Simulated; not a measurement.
A computed series for Hf: response to strain

Start from Hf in the hcp (Mg type) structure (space group P6_3/mmc, No. 194; a = 3.204 Å, c = 5.073 Å; relaxed with 0.1 eV smearing). Axes: x lies along a and z along c of the hexagonal cell.

Strains are applied to the cell and any free atomic positions relax.

Calculations: PBE/PAW, no spin-orbit coupling.

Candidates:
(a) uniaxial strain ε_zz = +1.00 %
(b) uniaxial strain ε_zz = −0.50 %
(c) uniaxial strain ε_zz = +1.50 %
(d) uniaxial strain ε_zz = +2.50 %
(e) uniaxial strain ε_zz = +3.00 %

Notes on the quantities. energy relative to the base: free energy F.

Q: Order them by energy relative to the base, highest first.

A: (e) uniaxial strain ε_zz = +3.00 % (+12 meV/atom), (d) uniaxial strain ε_zz = +2.50 % (+8.1 meV/atom), (c) uniaxial strain ε_zz = +1.50 % (+3.0 meV/atom), (a) uniaxial strain ε_zz = +1.00 % (+1.3 meV/atom), (b) uniaxial strain ε_zz = −0.50 % (+0.3 meV/atom)…

Stability against distortions was not tested. The final runs are not spin-polarised.
